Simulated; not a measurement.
The parent structure is BaTe in the rock salt structure (space group Fm-3m, No. 225).

```xyz
2
Lattice="0.0000 3.5322 3.5322 3.5322 0.0000 3.5322 3.5322 3.5322 0.0000" Properties=species:S:1:pos:R:3 pbc="T T T"
Ba     0.0000     0.0000     0.0000
Te     3.5322     3.5322     3.5322
```

Cartesian axes are those of the cell as printed.

Method: Kohn–Sham DFT with the PBE functional, run with PAW and 420 eV plane waves, no spin-orbit coupling.

Before the change:

| Quantity | Result |
|---|---|
| Band gap | 1.66 eV |
| Valence-band top at Γ | 0.00, 0.00, 0.00 eV |
| Pressure | 0.00 GPa |
| Electron mass | 1.3 mₑ along k, 0.28 mₑ across (at X) |

The change: tensor shear ε_xy = +0.57 % (engineering shear γ = 0.0114), atoms relaxed at fixed cell.

Q: Predict the new band gap, valence-band top at Γ, pressure, energy relative to the base and electron mass.

A: The band gap falls by 0.02 eV, from 1.66 eV to 1.64 eV; the valence-band top at Γ (three highest levels, from the VBM) becomes 0.00, -0.02, -0.04 eV (base: 0.00, 0.00, 0.00 eV); the pressure (mean of the normal stresses, compression positive) stays 0.00 GPa; the energy stays essentially unchanged; the electron mass remains 1.3 mₑ along k, 0.28 mₑ across (at X).

With Te present, leaving out spin-orbit coupling can change the band edges. The cells carry an imposed strain or load. Masses are band curvatures over ±0.01 Å⁻¹ around the edge. Along k means along the line from Γ to the band edge. Whether these cells are dynamically stable was not tested.
